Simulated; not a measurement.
## Response to strain in TiCo2

Consider TiCo2 in the cubic Laves (MgCu2 type) structure (space group Fd-3m, No. 227; a = 6.553 Å; non-magnetic). Axes: x, y, z lie along the cube axes.

Strains are applied to the cell and any free atomic positions relax; under biaxial strain the out-of-plane vector relaxes too.

Calculations: PBEsol (PAW; 420 eV plane waves; no spin-orbit coupling).

Notes on the quantities. energy relative to the base: free energy F.

```csv
variant,energy relative to the base,shortest interatomic distance
base,0 meV/atom,4.378 bohr
"biaxial strain −1.13 %, plane normal [001], relaxed out of plane",+3.6 meV/atom,4.329 bohr
"biaxial strain +0.78 %, plane normal [110], relaxed out of plane",+1.9 meV/atom,4.354 bohr
"biaxial strain −0.59 %, plane normal [111], relaxed out of plane",+1.2 meV/atom,4.352 bohr
uniaxial strain ε_zz = −5.61 %,+47 meV/atom,4.257 bohr
```

A biaxial case was relaxed in a doubled cell and then solved in the primitive one. Without a gap, meshes like the base's 12×12×12 leave anisotropic stresses uncertain by several tenths of a GPa, and small strain energies with them. Stability against distortions was not tested. Starting moments died away, wholly or in part, for the base; another magnetic solution may exist. The final runs are not spin-polarised.
